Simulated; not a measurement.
# (CdTe)11/(HgSe)5 zinc blende (110) superlattice on HgSe

A (110) superlattice of 11 layers of CdTe and 5 of HgSe (both in the zinc blende type), in-plane lattice that of HgSe; the cell holds Cd11Te11Hg5Se5.

All values below come from PBE (plane waves to 420 eV, PAW). Spin–orbit coupling is left out; with elements this heavy it can move edges by tenths of an eV. Its k-point mesh 7×5×1, Fermi–Dirac width 0.01 eV.

- period: 38.19 Å
- in-plane lattice vector: 4.428 Å
- strain of bulk CdTe held on this lattice, in plane and along the normal: -5.37 and -5.45 %, then +5.40 %
- PBE gap of the superlattice over the mesh and listed points off it: under 0.05 eV

```xyz
32
Lattice="4.4279 0.0000 0.0000 0.0000 6.2572 0.0000 0.0000 0.0000 38.1916" Properties=species:S:1:pos:R:3 pbc="T T T"
Cd     0.0000    -0.1354    -0.1441
Te     2.2139     1.5949    -0.0542
Cd     2.2139     3.0131     2.4066
Te     0.0000     4.7389     2.3688
Cd     0.0000    -0.1141     4.8363
Te     2.2139     1.6061     4.8711
Cd     2.2139     3.0236     7.3303
Te     0.0000     4.7424     7.3176
Cd     0.0000    -0.1090     9.7860
Te     2.2139     1.6101     9.7941
Cd     2.2139     3.0233    12.2577
Te     0.0000     4.7418    12.2577
Cd     0.0000    -0.1090    14.7294
Te     2.2139     1.6101    14.7213
Cd     2.2139     3.0236    17.1851
Te     0.0000     4.7424    17.1978
Cd     0.0000    -0.1141    19.6791
Te     2.2139     1.6061    19.6444
Cd     2.2139     3.0131    22.1089
Te     0.0000     4.7389    22.1467
Cd     0.0000    -0.1354    24.6595
Te     2.2139     1.5949    24.5696
Hg     2.2139     3.1862    26.9312
Se     0.0000     4.7468    26.9392
Hg     0.0000     0.0964    29.1340
Se     2.2139     1.6489    29.1506
Hg     2.2139     3.2345    31.3535
Se     0.0000     4.7898    31.3535
Hg     0.0000     0.0964    33.5730
Se     2.2139     1.6489    33.5564
Hg     2.2139     3.1862    35.7758
Se     0.0000     4.7468    35.7678
```
